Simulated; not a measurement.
## Cl on the 1x1 (111) surface of fcc Ni, ferromagnetic, one in a 2x1 cell, started at the site 'bridge Ni-Ni (span 2.5 Å)'

These are PBE (plane waves to 420 eV, PAW) values and carry that method's errors.

Model: 9-atom slab, 6.0 Å thick at the start under the adsorbate (thin: gaps and levels are the slab's own), 7x14x1 mesh, Fermi-Dirac 0.1 eV, dipole correction, 4 atoms held, the rest relaxed; start symmetry kept, larger cells not searched; spin-polarised, no spin-orbit, no U, no dispersion correction. At the end it is bonded to 3 Ni. Along the short side of the cell the Cl atoms stand only 2.5 Å apart, so the adsorption energy includes their strong repulsion and isn't that of an isolated Cl. In PBE it is, or lies within 0.03 eV of, the lowest of the starts that converged.

```yaml
adsorption energy against ½ Cl2(g): -0.81 eV
work_function_of_the_top_face: 4.77 eV
change_of_the_work_function: -0.31 eV
change_of_the_step_from_the_bottom_to_the_top_vacuum_level_against_the_clean_slab: -0.29 eV
energy_released_by_relaxation: 0.16 eV
height of the binding atom over the mean of the host atoms within 0.3 Å of the top one: 1.901 Å
magnetic_moment_of_the_cell: 5.28 μB
nearest_host_atoms_of_the_binding_atom: Ni at 2.30 Å, Ni at 2.44 Å (twice, as periodic images of one atom)
largest_move_of_a_host_atom: 0.05 Å
note: in the relaxation the adsorbate left its starting site by 0.9 Å
cost: about 29 core-minutes (a rough figure)
```

A negative adsorption energy means that the adsorbate is more stable on the surface than in its reference.
